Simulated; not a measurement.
Consider the formation energy of In2Se3 (P3m1) from the elements. Reaction: 3 Se (P3₁21) + 2 In (I4/mmm) → In2Se3 (P3m1). The sign is products less reactants. The value is per atom of the solid.

In2Se3 (P3m1), 10 atoms in the cell; this is a structure built by hand that this text hasn't matched to a measured one, k-point mesh 12×12×2 on the run's own vectors.
```
CELL_PARAMETERS angstrom
      4.05340     0.00000     0.00000
     -2.02670     3.51035     0.00000
      0.00000     0.00000    19.17755
ATOMIC_POSITIONS crystal
  Se 0.66667 0.33333 0.99647
  In 0.00000 0.00000 0.06733
  Se 0.33333 0.66667 0.15198
  In 0.33333 0.66667 0.28503
  Se 0.66667 0.33333 0.34892
  Se 0.00000 0.00000 0.49283
  In 0.33333 0.66667 0.56364
  Se 0.66667 0.33333 0.64830
  In 0.66667 0.33333 0.78136
  Se 0.00000 0.00000 0.84506
```

Se (P3₁21), 3 atoms in the cell, k-point mesh 12×12×8 on the run's own vectors. Conventional cell: a = b = 4.066 Å, c = 5.130 Å, α = β = 90.00°, γ = 120.00°.

In (I4/mmm), 1 atom in the cell, k-point mesh 24×24×24 on the run's own vectors. Conventional cell: a = 3.3743 Å, b = 3.3743 Å, c = 4.5820 Å, α = 90.00°, β = 90.00°, γ = 90.00°. This cell is squeezed along c relative to fcc, whereas real indium is stretched along c, so it is a different distortion from the measured one.

Computed with an electronic-structure code (plane waves, PAW), its PAW set soft_1, cutoff 420 eV, 500 eV for r2SCAN. The structures are at rest with PBE+D3(BJ); other levels are single points on them. HSE06 runs on coarser k-point meshes, mended by the PBE difference between the two meshes. Some cells are metallic or hold partly filled levels, where a hybrid on a coarse mesh is less sure. Neutral cells; Fermi-Dirac smearing of at most 0.10 eV in the solids, energies taken to zero width. The lattices are those relaxed with PBE+D3(BJ), so at other levels the solids can be strained, which adds to the spread. A dispersion term (D3(BJ), or D4 for r2SCAN) was computed beside these levels and is taken off wherever the name lacks it. Space groups of crystals are read within 0.01 Å. No zero-point or thermal terms. The structures are the rest points that the relaxations reached, not proven lowest. The runs are scalar-relativistic, without spin-orbit coupling.

Task: What value does PBE give?

Result: -0.52 eV/atom, for 3 Se (P3₁21) + 2 In (I4/mmm) → In2Se3 (P3m1).

Task: What do the other levels give, and how wide is the spread?

Result: 
| Level | value (eV/atom) | less PBE |
|---|---|---|
| r2SCAN | -0.71 | -0.19 |
| r2SCAN+D4 | -0.70 | -0.18 |
| HSE06 | -0.67 | -0.15 |

The levels shown span 0.19 eV/atom, from r2SCAN (-0.71) to PBE (-0.52).

The program is a first-principles code.
